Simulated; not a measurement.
The structure below was relaxed with r2SCAN (plane waves to 500 eV, PAW, no SOC).

Space group Pmm2 (No. 25); a = 3.0229 Å, b = 4.7308 Å, c = 10.4177 Å, α = 90.00°, β = 90.00°, γ = 90.00°

```json
[
 {"atom": "Hf", "site": "1a", "symmetry": "mm2", "x": "0.0000", "y": "0.0000", "z": "0.8411"},
 {"atom": "Hf", "site": "1c", "symmetry": "mm2", "x": "0.5000", "y": "0.0000", "z": "0.5779"},
 {"atom": "Ti", "site": "1a", "symmetry": "mm2", "x": "0.0000", "y": "0.0000", "z": "0.3261"},
 {"atom": "Ti", "site": "1c", "symmetry": "mm2", "x": "0.5000", "y": "0.0000", "z": "0.0900"},
 {"atom": "Ti", "site": "1d", "symmetry": "mm2", "x": "0.5000", "y": "0.5000", "z": "0.9240"},
 {"atom": "Ti", "site": "1b", "symmetry": "mm2", "x": "0.0000", "y": "0.5000", "z": "0.6673"},
 {"atom": "Ti", "site": "1d", "symmetry": "mm2", "x": "0.5000", "y": "0.5000", "z": "0.4085"},
 {"atom": "Ti", "site": "1b", "symmetry": "mm2", "x": "0.0000", "y": "0.5000", "z": "0.1652"}
]
```

**Question.** Write out a cell with all atoms.

**Answer.** 
```cif
data_Hf2Ti6
_chemical_formula_sum 'Hf2 Ti6'
_space_group_name_H-M_alt 'P 1'
_space_group_IT_number 1
_cell_length_a 3.02287
_cell_length_b 4.73082
_cell_length_c 10.41766
_cell_angle_alpha 90.000
_cell_angle_beta 90.000
_cell_angle_gamma 90.000
loop_
_space_group_symop_operation_xyz
  'x, y, z'
loop_
_atom_site_label
_atom_site_type_symbol
_atom_site_fract_x
_atom_site_fract_y
_atom_site_fract_z
_atom_site_occupancy
Hf1 Hf 0.00000 0.00000 0.84110 1
Hf2 Hf 0.50000 0.00000 0.57785 1
Ti1 Ti 0.00000 0.00000 0.32613 1
Ti2 Ti 0.50000 0.00000 0.08998 1
Ti3 Ti 0.50000 0.50000 0.92403 1
Ti4 Ti 0.00000 0.50000 0.66728 1
Ti5 Ti 0.50000 0.50000 0.40845 1
Ti6 Ti 0.00000 0.50000 0.16517 1
```
This is the conventional cell.

These are small ordered cells, not random alloys; other orderings at the same x differ. No phonon test of stability was made. All final runs are without spin polarisation. The cell was made from Ti by this change: x(Hf) = 0.25, 8 atoms, Pmm2.

The program is a quantum-chemistry and plane-wave code.
